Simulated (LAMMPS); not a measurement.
LAMMPS 22 Jul 2025, classical MD, Born-Mayer-Huggins in the Tosi-Fumi form: NaCl, 21952 atoms.

```text
units metal
atom_style charge
read_data unit.data
replicate 14 14 14
pair_style born/coul/long 10.0
pair_coeff 1 1 0.2637 0.317 2.340 1.048553 -0.49935
pair_coeff 1 2 0.21096 0.317 2.755 6.99055303 -8.6757
pair_coeff 2 2 0.158221 0.317 3.170 72.40215 -145.427161
kspace_style pppm 0.0001
velocity all create 1800 4928 dist gaussian loop geom
fix 1 all nve
fix 2 all langevin 900 900 0.08 9876 zero yes
timestep 0.002
thermo 100
run 300
reset_timestep 0
write_restart start.rst
```

```text
read_restart start.rst
pair_style born/coul/msm 10.0
pair_coeff 1 1 0.2637 0.317 2.340 1.048553 -0.49935
pair_coeff 1 2 0.21096 0.317 2.755 6.99055303 -8.6757
pair_coeff 2 2 0.158221 0.317 3.170 72.40215 -145.427161
kspace_style msm 0.0001
kspace_modify pressure/scalar no
neighbor 2.0 bin
neigh_modify every 1 delay 0 check yes
fix 1 all nve
timestep 0.002
thermo_style custom step temp pe etotal press
thermo_modify format float %.10g
thermo 100
group probe id 1:48
dump probe probe custom 1000000 forces.txt id fx fy fz
dump_modify probe sort id format float %.8g
run 400
```

```bash
# ahead of the timed run: OMP_NUM_THREADS=1 mpirun -np 48 lmp -in in.warm -log none -nocite
OMP_NUM_THREADS=1 mpirun -np 64 lmp -in in.lmp -log log.lammps -nocite
```

Machine: one whole node, Arm Neoverse V2, 96 cores on 1 socket, no SMT, 1 L3 cache group; 94 cores' worth of CPU time may be used.

On 64 ranks this takes 3.5 s. Each time is the median wall time of two to five repeats, run one at a time on the otherwise empty machine; start-up is included. Unless noted, each process is bound to its own block of adjacent cores. The build: PyPI wheel: MPICH, OPENMP and OPT packages; another build can shift the numbers. Scratch files lie in a memory file system. A preparatory run goes ahead and isn't timed.

Problem. Speed this job up; the result has to stay within 1.0 meV/atom in energy, 10 meV/Å in forces on 48 atoms, 0.20 meV an atom in drift of the total energy. Keep to 64 cores.

Solution. This is not unique; one that fits is going from kspace_style = msm, kmod = not set to kspace_style = pppm, kmod = fftbench no overlap no, one of the fastest among the values tried that keep the result.

```diff
-pair_style born/coul/msm 10.0
+pair_style born/coul/long 10.0
-kspace_style msm 0.0001
-kspace_modify pressure/scalar no
+kspace_style pppm 0.0001
+kspace_modify fftbench no overlap no
```

Time: 3.5 s to 0.84 s (4.2× as fast). The k-space grid goes from 32×32×32 to 45×45×45 and Kspace from 2.1 to 0.21 s. As resolved by the program: k-space grid 32 32 32 against 45 45 45. These two results differ by: energy 0.52 meV/atom, forces on 48 atoms 1.9 meV/Å, drift of the total energy 0.0027 meV an atom. Others tried: kspace_style = pppm, kmod = order 5 diff ik (default) (0.85 s); kspace_style = pppm, kmod = collective yes (0.86 s); kspace_style = pppm, kmod = diff ad (0.89 s); kspace_style = pppm/stagger, kmod = order 5 diff ik (default) (0.97 s); kspace_style = pppm, kmod = order 5 diff ik (default), run_style = verlet/split, partition = ["-partition", 32, 32] (1.0 s); kspace_style = pppm, kspace_accuracy = 1e-05, kmod = order 7 diff ad (1.1 s); kspace_style = ewald, kmod = not set (9.2 s). Launch, exit and the like take 0.26 s of the 0.84 s.
